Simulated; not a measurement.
# (Ga,In)P: GaIn$_{3}$P$_{4}$

A 16-atom cell of (Ga,In)P started in the wurtzite structure, site fractions Ga 0.250, In 0.750, short-range order -0.11 among the nearest mixed sites of the first mixed sublattice (0 is random, a negative value favours unlike neighbours), space group Pmc2_1 at the end, an ordered arrangement that its symmetry holds.

The mixing enthalpy is taken against the end members in the wurtzite type (which need not be the stable form of GaP and InP), relaxed in the same cell and mesh.

These are PBE (plane waves to 420 eV, PAW) values and carry that method's errors. No spin–orbit coupling; PBE gaps are too small against experiment. Its k-point mesh 3×4×4, Fermi–Dirac width 0.01 eV.

| Item | Value |
|---|---|
| volume per atom | 24.92 Å³ |
| In–P bonds (within 1.22 times the sum of covalent radii) | 2.574 Å on average, from 2.559 to 2.589 (24) |
| Ga–P bonds (within 1.22 times the sum of covalent radii) | 2.405 Å on average, from 2.398 to 2.422 (8) |
| mixing enthalpy per site of the mixed sublattice | 19 meV |
| departure of the mean lattice parameter from Vegard's line | under 0.15 %, inside the noise of the relaxations |
| PBE gap over the mesh and listed points off it | 0.70 eV |

```yaml
crystal:
  lattice:
    - [8.26150, 0.00000, 0.00000]
    - [0.00000, 7.13694, 0.00000]
    - [0.00000, 0.00000, 6.76280]
  atoms:
    - { symbol: Ga, position: [0.00000, 0.33905, 0.99843] }
    - { symbol: In, position: [0.50000, 0.33333, 0.00099] }
    - { symbol: In, position: [0.23983, 0.83162, 0.00110] }
    - { symbol: In, position: [0.76017, 0.83162, 0.00110] }
    - { symbol: In, position: [0.23983, 0.16838, 0.50110] }
    - { symbol: In, position: [0.76017, 0.16838, 0.50110] }
    - { symbol: In, position: [0.50000, 0.66667, 0.50099] }
    - { symbol: Ga, position: [0.00000, 0.66095, 0.49843] }
    - { symbol: P, position: [0.00000, 0.35310, 0.35623] }
    - { symbol: P, position: [0.50000, 0.32592, 0.38063] }
    - { symbol: P, position: [0.23525, 0.82521, 0.38277] }
    - { symbol: P, position: [0.76475, 0.82521, 0.38277] }
    - { symbol: P, position: [0.23525, 0.17479, 0.88277] }
    - { symbol: P, position: [0.76475, 0.17479, 0.88277] }
    - { symbol: P, position: [0.50000, 0.67408, 0.88063] }
    - { symbol: P, position: [0.00000, 0.64690, 0.85623] }
```
